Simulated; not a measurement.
YN under load (space group Fm-3m), the program with r2SCAN with spin-orbit coupling, rigid bands. Condition of this run: hydrostatic pressure 5 GPa (the target of the relaxation). Band gap 0.52 eV, N_c = 1.25e19 cm⁻³ and N_v = 2.38e19 cm⁻³ at 300 K, conductivity masses of 0.215 mₑ (electrons) and 0.580 mₑ (holes). Take k_BT = 0.02585 eV.

**Question.** Find the intrinsic carrier density and the intrinsic Fermi level.

**Answer.** n_i = √(N_c N_v) exp(−E_g/2k_BT) = 1.72e19 × exp(−10.06) = 7.4e14 cm⁻³. The level lies (k_BT/2) ln(N_v/N_c) = 8 meV from mid-gap (positive towards the conduction band). Each 0.1 eV added to the gap lowers n_i by a factor of 6.9.

**Question.** What built-in voltage has an abrupt junction with N_A = 1e17 and N_D = 1e17 cm⁻³, all dopants ionised?

**Answer.** V_bi = E_g/e − (k_BT/e) ln(N_c N_v/(N_A N_D)) = 0.52 − 0.02585 × 10.30 = 0.25 V, for the computed gap.

**Question.** What thermal injection velocity √(2k_BT/πm) limits a ballistic channel?

**Answer.** 1.16e7 cm/s for electrons and 7.06e6 cm/s for holes, a ratio of √(m_h/m_e) = 1.64, for dilute carriers.

Rigid bands with the computed gap; masses take one relaxation time for all states.
